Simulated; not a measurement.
Start of a relaxation of diamond-type Sn, (110) cell, strained to InSb +2.0% (held in plane at the lattice of InSb strained by +2 %) (the substrate's cell is 0.3 % off cubic on its mesh, so the two in-plane strains differ):

```
CELL_PARAMETERS angstrom
      4.79040     0.00000     0.00000
      0.00000     6.75725     0.00000
      0.00000     0.00000     4.65480
ATOMIC_POSITIONS crystal
  Sn 0.00000 0.00000 0.00000
  Sn 0.50000 0.25000 0.00000
  Sn 0.50000 0.50000 0.50000
  Sn 0.00000 0.75000 0.50000
```

These are PBE (plane waves to 420 eV, PAW) values and carry that method's errors. Spin–orbit coupling is left out. Its k-point mesh 7×5×7, Fermi–Dirac width 0.01 eV.

Held fixed: cell quantities a, b, angles; free forces relaxed under 0.01 eV/Å.

**Question.** What does it relax into, and how much energy is released?

**Answer.** The energy falls by 0.007 eV, and the end has space group Imma, which the start had and the run cannot lower.

```
CELL_PARAMETERS angstrom
      4.79040     0.00000     0.00000
      0.00000     6.75725     0.00000
      0.00000     0.00000     4.65781
ATOMIC_POSITIONS crystal
  Sn 0.00000 0.00241 0.00000
  Sn 0.50000 0.24759 0.00000
  Sn 0.50000 0.50241 0.50000
  Sn 0.00000 0.74759 0.50000
```
